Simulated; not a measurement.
Band offset of GaAs/ZnS (10-10) on GaAs by the potential line-up, from a (10-10) superlattice of 4 layers of GaAs and 4 of ZnS (both in the wurtzite type), in-plane lattice that of GaAs; the cell holds Ga8As8Zn8S8 (GaAs and ZnS held in this type, which need not be the stable form). Offsets are the edge of ZnS less that of GaAs.

Values marked by level come from PBE (plane waves to 420 eV, PAW); HSE06 (plane waves to 420 eV, PAW); HSE06 with spin-orbit coupling (plane waves to 420 eV, PAW). Geometries and values that name no level are of the first. Values not marked SOC have no spin–orbit coupling; PBE gaps are too small against experiment. Its k-point mesh 8×5×1, Fermi–Dirac width 0.01 eV. HSE06 ran on meshes of its own (4×3×1, 5×3×3, 4×3×3); its edges and gaps are taken over the mesh and over extra points off it, mostly where PBE has its edges.

| quantity (eV) | GaAs | ZnS |
|---|---|---|
| valence edge over the bulk's mean potential (HSE06) | 1.297 | 1.094 |
| conduction edge over the same (HSE06) | 2.305 | 3.684 |

In the superlattice the mean electrostatic potential energy in ZnS lies -1.196 eV against that in GaAs (PBE).

Question: Work out the offsets and the type of alignment.

Answer: Valence: 1.094 − (1.297) + (-1.196) = -1.40 eV. Conduction: 3.684 − (2.305) + (-1.196) = +0.18 eV. The junction is type I (straddling).
